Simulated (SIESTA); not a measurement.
A self-consistent single point of ZnSe (R3m, 2 atoms in the cell) with SIESTA

Computed with LDA PW92, numerical atomic orbitals DZP, PseudoDojo LDA standard norm-conserving potentials (rewritten from UPF to PSML) (SIESTA).

The input file:

```
# files in the folder: Zn.psml Se.psml (PseudoDojo LDA standard)
SystemName  ZnSe
SystemLabel znse

NumberOfAtoms                2
NumberOfSpecies              2
%block ChemicalSpeciesLabel
  1 30 Zn
  2 34 Se
%endblock ChemicalSpeciesLabel
LatticeConstant              1.0 Ang
%block LatticeVectors
     0.000000000    2.820825000    2.820825000
     2.820825000    0.000000000    2.820825000
     2.820825000    2.820825000    0.000000000
%endblock LatticeVectors
AtomicCoordinatesFormat      Fractional
%block AtomicCoordinatesAndAtomicSpecies
     0.005117000    0.005117000    0.005117000  1
     0.250000000    0.250000000    0.250000000  2
%endblock AtomicCoordinatesAndAtomicSpecies

XC.functional                LDA
XC.authors                   PW92
PAO.BasisSize                DZP
PAO.EnergyShift              0.01 Ry
MeshCutoff                   350 Ry
%block kgrid.MonkhorstPack
    8   0   0  0.0
    0   8   0  0.0
    0   0   8  0.0
%endblock kgrid.MonkhorstPack
OccupationFunction           FD
ElectronicTemperature        10.0 meV

MaxSCFIterations             150
SCF.Mixer.Method             Pulay
SCF.Mixer.Weight             0.25
SCF.Mixer.History            8
SCF.DM.Tolerance             1.0E-04
Diag.ParallelOverK           true
WriteForces                  true
```

Output (repeated stretches shortened):

```
reinit: Reading from file input.fdf

reinit: System Name: ZnSe
reinit: System Label: znse

coor:   Atomic-coordinates input format  =     Fractional

siesta: Atomic coordinates (Bohr) and species
siesta:      0.05455   0.05455   0.05455  1        1
siesta:      2.66529   2.66529   2.66529  2        2

siesta: System type = bulk

initatomlists: Number of atoms, orbitals, and projectors:      2    37    36

siesta: ******************** Simulation parameters ****************************
redata: Spin configuration                          = none
redata: Time-Reversal Symmetry                      = T
redata: Number of Atomic Species                    =        2
redata: Mesh Cutoff                                 =   350.0000 Ry
redata: Net charge of the system                    =     0.0000 |e|
redata: Min. number of SCF Iter                     =        0
redata: Max. number of SCF Iter                     =      150
redata: SCF convergence failure will abort job
redata: SCF mix quantity                            = Hamiltonian
redata: Mix DM or H after convergence               =   F
redata: Recompute H after scf cycle                 =   F
redata: Mix DM in first SCF step                    =   T
redata: No kicks to SCF
redata: DM Mixing Weight for Kicks                  =     0.5000
redata: Require Harris convergence for SCF          =   F
redata: Harris energy tolerance for SCF             =     0.000100 eV
redata: Require DM convergence for SCF              =   T
redata: DM tolerance for SCF                        =     0.000100
redata: Require EDM convergence for SCF             =   F
redata: EDM tolerance for SCF                       =     0.001000 eV
redata: Require H convergence for SCF               =   T
redata: Hamiltonian tolerance for SCF               =     0.001000 eV
redata: Require (free) Energy convergence for SCF   =   F
redata: (free) Energy tolerance for SCF             =     0.000100 eV
redata: Using DFT-D3 dispersion                     =   F
redata: Using Saved Data (generic)                  =   F
redata: Method of Calculation                       = Diagonalization
redata: Electronic Temperature                      =   116.0452 K
redata: Number of TDED substeps                     =        3
redata: Dynamics option                             = Single-point calculation
redata: Save all siesta data in one NC              =   F
redata: ***********************************************************************

%block SCF.Mixers
  Pulay
%endblock SCF.Mixers

%block SCF.Mixer.Pulay
  # Mixing method
  method pulay
  variant stable

  # Mixing options
  weight 0.2500
  weight.linear 0.2500
  history 8
%endblock SCF.Mixer.Pulay

DM_history_depth set to one: no extrapolation allowed by default for geometry relaxation
Size of DM history Fstack: 1
Total number of electrons:    36.000000
Total ionic charge:    36.000000

* ProcessorY, Blocksize:    1  38

* Orbital distribution balance (max,min):    37    37

k-point displ. along   1 input, could be:     0.00    0.50
k-point displ. along   2 input, could be:     0.00    0.50
k-point displ. along   3 input, could be:     0.00    0.50
 Kpoints in:          320 . Kpoints trimmed:          296

siesta: k-grid: Number of k-points = 296
siesta: k-points from Monkhorst-Pack grid
siesta: k-cutoff (effective) =    15.957 Ang
siesta: k-point supercell and displacements
siesta: k-grid:     8     0     0      0.000
siesta: k-grid:     0     8     0      0.000
siesta: k-grid:     0     0     8      0.000

diag: Algorithm                                     = D&C
diag: Parallel over k                               =   F
diag: Use parallel 2D distribution                  =   F
diag: Parallel block-size                           = 38
diag: Parallel distribution                         =     1 x     1
diag: Used triangular part                          = Lower
diag: Absolute tolerance                            =  0.100E-15
diag: Orthogonalization factor                      =  0.100E-05
diag: Memory factor                                 =  1.0000

superc: Internal auxiliary supercell:     5 x     5 x     5  =     125
superc: Number of atoms, orbitals, and projectors:    250   4625   4500

                        Single-point calculation

superc: Internal auxiliary supercell:     5 x     5 x     5  =     125
superc: Number of atoms, orbitals, and projectors:    250   4625   4500

outcell: Unit cell vectors (Ang):
        0.000000    2.820825    2.820825
        2.820825    0.000000    2.820825
        2.820825    2.820825    0.000000

outcell: Cell vector modules (Ang)   :    3.989249    3.989249    3.989249
outcell: Cell angles (23,13,12) (deg):     60.0000     60.0000     60.0000
outcell: Cell volume (Ang**3)        :     44.8909
new_DM -- step:     1
Initializing Density Matrix...

Attempting to read DM from file... Failed...
DM filled with atomic data:

InitMesh: MESH = 40 x 40 x 40 = 64000
InitMesh: Mesh cutoff (required, used) =   350.000   416.803 Ry

stepf: Fermi-Dirac step function

        iscf     Eharris(eV)        E_KS(eV)     FreeEng(eV)     dDmax    Ef(eV) dHmax(eV)
   scf:    1    -8929.830030    -8962.533231    -8962.533253  0.729744 -0.166975 34.551103
   scf:    2    -8988.811857    -8979.402798    -8979.402798  0.451332 -2.008662  7.209706
   scf:    3    -8980.247881    -8979.902599    -8979.902599  0.116898 -2.884346  2.292432
   scf:    4    -8979.846376    -8979.875329    -8979.875329  0.011768 -2.769066  2.849429
   scf:    5    -8979.977626    -8979.949406    -8979.949406  0.064915 -2.745726  0.328685
   scf:    6    -8979.951196    -8979.950559    -8979.950559  0.009067 -2.688096  0.022283
   scf:    7    -8979.950565    -8979.950563    -8979.950563  0.000781 -2.684571  0.006182
   scf:    8    -8979.950568    -8979.950566    -8979.950566  0.000678 -2.684151  0.002046
mix: Pulay -- inversion failed, > SVD [rank/size] 4 / 7
   scf:    9    -8979.950566    -8979.950566    -8979.950566  0.000088 -2.684653  0.000653

SCF Convergence by DM+H criterion
max |DM_out - DM_in|         :     0.0000883591
max |H_out - H_in|      (eV) :     0.0006528535
SCF cycle converged after 9 iterations

Using DM_out to compute the final energy and forces

siesta: E_KS(eV) =            -8979.9506

siesta: E_KS - E_eggbox =     -8979.9506

siesta: Atomic forces (eV/Ang):
     1   -0.211845   -0.211845   -0.211845
     2    0.212596    0.212596    0.212596
   Tot    0.000751    0.000751    0.000751
   Max    0.212596
   Res    0.212221    sqrt( Sum f_i^2 / 3N )
   Max    0.212596    constrained

Stress tensor Voigt[x,y,z,yz,xz,xy] (kbar):       21.55       21.55       21.55       -8.27       -8.27       -8.27
(Free)E + p*V (eV/cell)    -8980.5543
Target enthalpy (eV/cell)    -8979.9506

siesta: Program's energy decomposition (eV):
siesta: Ebs     =     -1425.886380
siesta: Eions   =     10063.453477
siesta: Ena     =       342.524472
siesta: Ekin    =      4656.293973
siesta: Enl     =     -2700.625125
siesta: Eso     =         0.000000
siesta: Edftu   =         0.000000
siesta: DEna    =        35.233847
siesta: DUscf   =         3.697591
siesta: DUext   =         0.000000
siesta: Ex      =     -1161.407732
siesta: Ec      =       -92.214115
siesta: Exc     =     -1253.621847
siesta: Eharris =     -8979.950566
siesta: Etot    =     -8979.950566
siesta: FreeEng =     -8979.950566

siesta: Atomic forces (eV/Ang):
siesta:      1   -0.211845   -0.211845   -0.211845
siesta:      2    0.212596    0.212596    0.212596
siesta: ----------------------------------------
siesta:    Tot    0.000751    0.000751    0.000751

siesta: Stress tensor (static) (eV/Ang**3):
siesta:     0.013449   -0.005161   -0.005161
siesta:    -0.005161    0.013449   -0.005161
siesta:    -0.005161   -0.005161    0.013449

siesta: Cell volume =         44.890912 Ang**3

siesta: Pressure (static):
siesta:                Solid            Molecule  Units
siesta:          -0.00014648         -0.00021761  Ry/Bohr**3
siesta:          -0.01344902         -0.01998022  eV/Ang**3
siesta:         -21.54769999        -32.01184037  kBar
```

The run converged in 9 iterations.

The starting cell has typed, rounded lattice constants, without a prior relaxation at this level. Its lattice was rescaled by up to half a per cent. One atom was moved a little off its site on purpose. Values carry the incompleteness of an atom-centred basis.
